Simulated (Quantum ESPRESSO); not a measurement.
Quantum ESPRESSO 7.5, DFT, PBE, plane waves, SSSP 1.1.2 efficiency PBE: Al(111) slab of 9 layers, 1x1, atoms displaced (Al9), unrelaxed, 9 atoms. Basis and mesh were picked for this test and aren't claimed converged.

```yaml
cell: 2.86, 2.86, 30.71 Å; 90, 90, 60°
distance_to_the_nearest_atom: 2.66 to 2.87 Å
task: scf
k mesh: 5×5×1
ecutwfc: 45 Ry
ecutrho: 360 Ry
occupations: smearing
smearing: mv
degauss: 0.02 Ry
conv_thr: 9e-09 Ry
tprnfor: true
tstress: false
k-point pools (-nk): 8
diagonalization: david (default)
k-points computed: 13
bands: 18
electrons: 27
G-vectors of the density: 169947
FFT grid: 36×36×360
```

One run each.

All on 8 ranks. Base settings, kept where nothing else is said: mixing_mode = plain (default), mixing_beta = 0.7 (default), mixing_ndim = 8 (default). The settings tried:
- mixing_mode = local-TF, mixing_beta = 0.1
- mixing_ndim = 2
- mixing_beta = 0.2
- mixing_mode = TF
- mixing_mode = TF, mixing_beta = 0.2
- mixing_mode = local-TF, mixing_beta = 0.2
- mixing_beta = 0.4
- the base settings
- mixing_mode = local-TF, mixing_beta = 0.4
- mixing_mode = TF, mixing_beta = 0.1
- mixing_beta = 0.1
- mixing_mode = local-TF
- mixing_mode = TF, mixing_beta = 0.4
- mixing_mode = TF, mixing_beta = 1
- mixing_beta = 1

Task: Which settings need the fewest SCF iterations, which the most, and do any fail to converge?

Result: Fewest SCF iterations, with those close behind: mixing_mode = TF, mixing_beta = 1 (19); mixing_beta = 0.4 (22). Most among those that reach the base run's result: mixing_mode = TF, mixing_beta = 0.4 (47). No count from: mixing_ndim = 2 (unfinished when stopped at the time that we allowed, after 76 SCF iterations). No convergence: mixing_mode = TF, mixing_beta = 0.1 (not converged after the 100 iterations allowed).

```tsv
setting	SCF iterations	end
mixing_mode = TF, mixing_beta = 1	19	converged
mixing_beta = 0.4	22	converged
mixing_beta = 0.2	25	converged
the base settings	27	converged
mixing_mode = local-TF, mixing_beta = 0.4	29	converged
mixing_beta = 0.1	30	converged
mixing_mode = local-TF	30	converged
mixing_mode = TF	32	converged
mixing_beta = 1	33	converged
mixing_mode = local-TF, mixing_beta = 0.1	36	converged
mixing_mode = local-TF, mixing_beta = 0.2	36	converged
mixing_mode = TF, mixing_beta = 0.2	41	converged
mixing_mode = TF, mixing_beta = 0.4	47	converged
mixing_mode = TF, mixing_beta = 0.1	100	not converged
```

2 planned settings were not run, for want of time.
